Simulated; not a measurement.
```yaml
crystal:
  lattice:
    - [2.91003, 0.00000, 0.00000]
    - [-1.45501, 2.52016, 0.00000]
    - [0.00000, 0.00000, 28.45885]
  atoms:
    - { symbol: Ti, position: [0.00000, 0.00000, 0.00000] }
    - { symbol: Ti, position: [0.33333, 0.66667, 0.08326] }
    - { symbol: Ti, position: [0.66667, 0.33333, 0.16645] }
    - { symbol: Ti, position: [0.00000, 0.00000, 0.25000] }
    - { symbol: Ti, position: [0.33333, 0.66667, 0.33355] }
    - { symbol: Ti, position: [0.66667, 0.33333, 0.41674] }
    - { symbol: Ti, position: [0.00000, 0.00000, 0.50000] }
    - { symbol: Ti, position: [0.66667, 0.33333, 0.58326] }
    - { symbol: Ti, position: [0.33333, 0.66667, 0.66645] }
    - { symbol: Ti, position: [0.00000, 0.00000, 0.75000] }
    - { symbol: Ti, position: [0.66667, 0.33333, 0.83355] }
    - { symbol: Ti, position: [0.33333, 0.66667, 0.91674] }
```

Calculation: PBE (plane waves to 420 eV, PAW). Scalar-relativistic, without spin–orbit coupling; the runs are not spin-polarised. Its k-point mesh 27×27×4, Fermi–Dirac width 0.1 eV.

Problem. This stack holds a planar fault. Which, and at what energy?

Solution. 2 × twin boundary in 3C of Ti (in a parent form that need not be the stable one), layers hccccchccccc; about -60 mJ/m² each.
